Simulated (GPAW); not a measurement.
# Predicting one run from its neighbours: the energy against the cutoff, Sc (P-3m1, 2 atoms in the cell)

```xyz
2
Lattice="1.6600 -2.8751 0.0000 1.6600 2.8751 0.0000 0.0000 0.0000 5.2858" Properties=species:S:1:pos:R:3 pbc="T T T"
Sc     1.6600     0.9584     1.3715
Sc     1.6600    -0.9584     3.9644
```

Method of the run: PBE, GPAW PAW datasets PBE (gpaw-data 1.0.1) (plane waves; GPAW).

Base settings: mode = pw; ecut = 800 eV; xc = PBE; kpts = 4 4 2; mesh shift (steps) = 0 0 0; occupations.name = fermi-dirac; occupations.width = 0.1 eV; nbands = -6; convergence.forces = 0.001 eV/Å; symmetry.symmorphic = false.

The last step of the ladder, which sets the zero, is ecut = 1920 eV.

The starting cell has typed, rounded lattice constants, without a prior relaxation at this level. Its lattice was rescaled by up to half a per cent. One atom was moved a little off its site on purpose. Without a gap this mesh is coarse (it stands for a supercell whose shortest vector is 11 Å).

An empirical form for the window shown: the miss falls exponentially with the largest wave vector, which goes as √cutoff: ln(ΔF) = a + b·√cutoff.

```
ecut    √cutoff (√eV)  F less the last step's (meV/atom)  ln of it
------  -------------  ---------------------------------  --------
280 eV         16.733                              86.58     4.461
320 eV         17.889                                  ?         ?
360 eV         18.974                              16.43     2.799
400 eV         20.000                               7.92     2.069
440 eV         20.976                               4.54     1.513
```

### Question
Fit the line to the 4 rows given and predict the withheld one.

### Answer
Means: x̄ = 19.171, ȳ = 2.7105. Σ(x − x̄)(y − ȳ) = -6.978 and Σ(x − x̄)² = 9.928, so b = -0.7029 and a = ȳ − b·x̄ = 16.186; ΔF halves for each 0.99 in √cutoff. The largest residual of the fitted rows is 0.071. At x = 17.889 the line gives 3.612, that is 37.0 meV/atom. The run gave 34.73 meV/atom, a miss of 2.27 meV/atom (7 %). The table is a window of a longer ladder. The rows were chosen because the form fits them, the withheld one included, so this shows the method and is no test of the form.

Left out of this page: 10 runs of the series outside the window shown, repeating another row's setting, or not comparable.
